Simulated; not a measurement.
The parent structure is KMgF₃ in the cubic perovskite structure (space group Pm-3m, No. 221; a = 3.9913 Å). Axes: x, y, z lie along the cube axes.

Calculations: PBEsol (plane waves to 420 eV, PAW, no SOC).

It is then changed as follows: every lattice vector is stretched by 3.00 %; the atoms relax in the strained cell.

Task: Predict the stress tensor and what it implies for the stiffness.

Result: Stress of the strained cell less that of the base (GPa, compression positive):
```
  -5.26    0.00    0.00
   0.00   -5.26    0.00
   0.00    0.00   -5.26
```

Then B = −ΔP/(ΔV/V₀) with ΔV/V₀ = 0.0927 gives secant stiffness values (nonlinear terms included at this strain): B ≈ 57 GPa.

As a check, the harmonic strain energy −½ V₀ Δσ:ε is 19 meV/atom; the computed energy rise is 21 meV/atom.

Stability against distortions was not tested.

The program is an electronic-structure code.
